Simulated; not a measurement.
Cubic perovskite RbMnF₃, treated with r²SCAN-D4 (PAW).

Numerical settings: plane-wave cutoff 560 eV, 8×8×8 k mesh, Fermi–Dirac smearing 0.01 eV, spin-polarised start, scalar-relativistic PAW data made under PBE.

Properties against volume:

```json
[
 {"V (Å³/atom)": "14.195", "P (GPa)": "5.22", "direct gap at Γ (eV)": "4.566", "smallest gap on the k mesh (eV)": "2.334"},
 {"V (Å³/atom)": "14.497", "P (GPa)": "3.28", "direct gap at Γ (eV)": "4.531", "smallest gap on the k mesh (eV)": "2.350"},
 {"V (Å³/atom)": "14.799", "P (GPa)": "1.54", "direct gap at Γ (eV)": "4.500", "smallest gap on the k mesh (eV)": "2.367"},
 {"V (Å³/atom)": "15.101", "P (GPa)": "0.00", "direct gap at Γ (eV)": "4.473", "smallest gap on the k mesh (eV)": "2.384"},
 {"V (Å³/atom)": "15.403", "P (GPa)": "-1.38", "direct gap at Γ (eV)": "4.450", "smallest gap on the k mesh (eV)": "2.403"},
 {"V (Å³/atom)": "15.705", "P (GPa)": "-2.61", "direct gap at Γ (eV)": "4.429", "smallest gap on the k mesh (eV)": "2.422"},
 {"V (Å³/atom)": "16.008", "P (GPa)": "-3.71", "direct gap at Γ (eV)": "4.412", "smallest gap on the k mesh (eV)": "2.442"}
]
```

The fundamental gap (2.38 eV at the equilibrium volume, with added k points) lies elsewhere than Γ–Γ.

Note: all rows are for ferromagnetic order (5 μB per formula unit), which was assumed, whereas real RbMnF₃ orders antiferromagnetically, so its gaps and pressures can differ from these; the relaxation could not lower the start's symmetry, so the cell can be a saddle point above a distorted one.

Spin–orbit coupling is not included.
